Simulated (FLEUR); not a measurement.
## The density cutoff converged in two ladders on MgB2 (P6mm, 3 atoms in the cell)

```
CELL_PARAMETERS angstrom
      1.55272    -2.68940     0.00000
      1.55272     2.68940     0.00000
      0.00000     0.00000     3.53760
ATOMIC_POSITIONS crystal
  Mg 0.00000 0.00000 0.01413
  B  0.33333 0.66667 0.50000
  B  0.66667 0.33333 0.50000
```

Base method: PBEsol, all-electron FLAPW (FLEUR), scalar-relativistic valence.

Base settings: Kmax = 3.8 1/bohr; GmaxXC = 13.3 1/bohr; xcFunctional = PBEs; jspins = 1; l_soc = F; mode = hist; fermiSmearingEnergy = 0.00367493 Htr; mesh (inpgen div1-3) = 4 4 3; inpgen gamma flag = true; Gmax = 13.3 1/bohr.

**The density cutoff**

Moved along: GmaxXC.

The mesh stays at the base's, so the ladder's end is converged at best in this setting alone.

Only quantities that move along the ladder and can be compared are tabulated.

```tsv
Gmax	free energy less the last step's (meV/atom)
7.6 1/bohr	2.09
8.5 1/bohr	3.18
9.3 1/bohr	0.67
10.7 1/bohr	-0.58
12 1/bohr	0.20
13.2 1/bohr	0.09
13.3 1/bohr	0.02
15.2 1/bohr	0.00
```

Coarsest Gmax that holds the free energy within 1 meV/atom of the last step, with all finer ones: 9.3 1/bohr; the step before is off by 3.2 meV/atom.

**The same cutoff on other steps**

Moved along: GmaxXC.

The mesh stays at the base's, so the ladder's end is converged at best in this setting alone.

Only quantities that move along the ladder and can be compared are tabulated.

```csv
Gmax,free energy less the last step's (meV/atom)
8.4 1/bohr,3.17
9.5 1/bohr,0.24
11.4 1/bohr,-0.03
13.3 1/bohr,0.01
17.1 1/bohr,0.01
19 1/bohr,0.00
```

Coarsest Gmax that holds the free energy within 0.5 meV/atom of the last step, with all finer ones of this ladder: 9.5 1/bohr; the step before is off by 3.2 meV/atom. The steps here skip 10.7 1/bohr, which is off by -0.58 meV/atom in the first ladder, so 9.5 1/bohr isn't safely converged to 0.5 meV/atom.

On the base run: the starting cell has typed, rounded lattice constants, without a prior relaxation at this level. Its lattice was rescaled by up to half a per cent. One atom was moved a little off its site on purpose. Values depend on the basis (sphere radii, cutoffs, local orbitals), which need not be converged.
